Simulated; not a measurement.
Response to strain in SnS2

The parent structure is SnS₂ in the CdI2 type structure (space group P-3m1, No. 164; a = 3.626 Å, c = 5.574 Å; layered, stacked along the Cartesian z axis). Axes: x lies along a and z along c of the hexagonal cell.

Strains are applied to the cell and any free atomic positions relax; under biaxial strain the out-of-plane vector relaxes too.

The values are results of PBEsol-D3(BJ) (PAW; 420 eV plane waves; without spin-orbit coupling), not measurements.

Notes on the quantities. pressure: mean of the normal stresses, compression positive. gap character: the biaxial rows use another setting of the hexagonal cell, in which the point (0, 0.455, 1/3) of the other rows is labelled (0, 0.455, -1/3), so this change of sign is no shift of the band edge. Band edges given as k = (…) are points of the Γ-centred 11 × 11 × 6 mesh, so their positions are only as fine as that mesh.

| case | shortest interatomic distance | gap character | pressure | width of the top valence band |
|---|---|---|---|---|
| base | 2.560 Å | indirect, K–Γ (87 % along) → k = (0, 0.455, 1/3) in the run's primitive reciprocal basis | 0.00 GPa | 2.13 eV |
| biaxial strain −4.92 %, plane normal [001], relaxed out of plane | 2.516 Å | indirect, k = (0, 0.091, 0.167) in the run's primitive reciprocal basis → k = (0, 0.455, -1/3) in the run's primitive reciprocal basis | 6.36 GPa | 2.27 eV |
| biaxial strain −4.91 %, plane normal [001], relaxed out of plane | 2.516 Å | indirect, k = (0, 0.091, 0.167) in the run's primitive reciprocal basis → k = (0, 0.455, -1/3) in the run's primitive reciprocal basis | 6.34 GPa | 2.27 eV |
| biaxial strain −2.67 %, plane normal [001], relaxed out of plane | 2.536 Å | indirect, K–Γ (80 % along) → k = (0, 0.455, -1/3) in the run's primitive reciprocal basis | 3.10 GPa | 2.01 eV |
| biaxial strain +0.57 %, plane normal [001], relaxed out of plane | 2.566 Å | indirect, K–Γ (87 % along) → k = (0, 0.455, -1/3) in the run's primitive reciprocal basis | -0.57 GPa | 2.17 eV |
| biaxial strain +1.06 %, plane normal [001], relaxed out of plane | 2.570 Å | indirect, Γ → k = (0, 0.455, -1/3) in the run's primitive reciprocal basis | -1.03 GPa | 2.20 eV |
| isotropic strain −0.67 % | 2.552 Å | indirect, K–Γ (87 % along) → k = (0, 0.455, 1/3) in the run's primitive reciprocal basis | 1.14 GPa | 2.26 eV |
| isotropic strain +0.35 % | 2.564 Å | indirect, K–Γ (87 % along) → k = (0, 0.455, 1/3) in the run's primitive reciprocal basis | -0.54 GPa | 2.06 eV |
| uniaxial strain ε_zz = +3.53 % | 2.564 Å | – | -0.78 GPa | 1.71 eV |

No phonon test of stability was made.
